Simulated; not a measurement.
Starting structure for Si on the 1x1 (111) surface of fcc Cu, one in a 2x2 cell, started at the site 'hollow Cu-Cu-Cu over Cu at depth 2.1 Å'.

```xyz
17
Lattice="5.1336 0.0000 0.0000 -2.5668 4.4458 0.0000 0.0000 0.0000 25.5000" Properties=species:S:1:pos:R:3 pbc="T T T"
Cu     0.0000     1.4819     9.6433
Cu    -1.2834     3.7049     9.6433
Cu     2.5668     1.4819     9.6433
Cu     1.2834     3.7049     9.6433
Cu     1.2834     0.7410    11.7147
Cu     0.0000     2.9639    11.7147
Cu     3.8502     0.7410    11.7147
Cu     2.5668     2.9639    11.7147
Cu     0.0000     0.0000    13.7853
Cu    -1.2834     2.2229    13.7853
Cu     2.5668     0.0000    13.7853
Cu     1.2834     2.2229    13.7853
Cu     0.0000     1.4819    15.8567
Cu    -1.2834     3.7049    15.8567
Cu     2.5668     1.4819    15.8567
Cu     1.2834     3.7049    15.8567
Si     0.0000     0.0000    17.8567
```

Method: PBE (plane waves to 420 eV, PAW).

Set-up: 17 atoms, 6.2 Å thick at the start under the adsorbate (thin: gaps and levels are the slab's own); mesh 6x6x1; 0.1 eV smearing; dipole correction on; 8 atoms held, the rest relaxed; start symmetry kept, larger cells not searched; spin-polarised, no spin-orbit, no U, no dispersion correction. Held atoms (counted from 1): 1, 2, 3, 4, 5, 6, 7, 8.

### Question
Which atoms move most when this structure relaxes, how far, and what energy is gained?

### Answer
the energy falls by 0.27 eV. The run ends with a moment of 0.0 μB a cell. At the end it is bonded to 3 Cu. In PBE this state lies 0.06 eV over the lowest of the starts that converged ('hollow Cu-Cu-Cu over Cu at depth 4.1 Å'). Moves over a fifth of the largest (Å, atoms counted from 1):

| atom | Δx | Δy | Δz |
|---|---|---|---|
| Si17 | 0.00 | 0.00 | -0.27 |
| Cu15 | 0.00 | 0.00 | 0.17 |

Path of the relaxation:

```json
[
 {"step": "1", "E − E_final (eV)": "0.267", "largest force component (eV/Å)": "1.586"},
 {"step": "2", "E − E_final (eV)": "0.090", "largest force component (eV/Å)": "0.931"},
 {"step": "3", "E − E_final (eV)": "0.007", "largest force component (eV/Å)": "0.225"},
 {"step": "4", "E − E_final (eV)": "0.001", "largest force component (eV/Å)": "0.052"},
 {"step": "5", "E − E_final (eV)": "0.000", "largest force component (eV/Å)": "0.011"}
]
```
